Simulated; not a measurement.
**A computed series for Cu3N: element substitutions**

The parent structure is Cu₃N (space group Pm-3m, No. 221; a = 3.765 Å).

Each row replaces one element on all its sites; cell and atoms are relaxed.

All numbers come from PBEsol (PAW; 420 eV plane waves; no spin-orbit coupling).

```
change      density  shortest interatomic distance
-------  ----------  -----------------------------
base     6.37 g/cm³                        1.882 Å
N → P    4.57 g/cm³                            [?]
Cu → Ga         [?]                        2.142 Å
N → I           [?]                            [?]
Cu → Zn  5.19 g/cm³                        2.033 Å
```

Question: What belongs in the blanks?

Answer: 
- N → P, shortest interatomic distance: 2.159 Å
- Cu → Ga, density: 4.72 g/cm³
- N → I, density: 3.93 g/cm³
- N → I, shortest interatomic distance: 2.560 Å

Stability against distortions was not tested. As relaxed here, Cu3P, Ga3N, Cu3I and Zn3N are hypothetical phases, not in the database extracts checked. The final runs are not spin-polarised. An odd electron count without spin: Zn3N. Zn3N has a high density of states at the Fermi level and may be magnetic at this level.
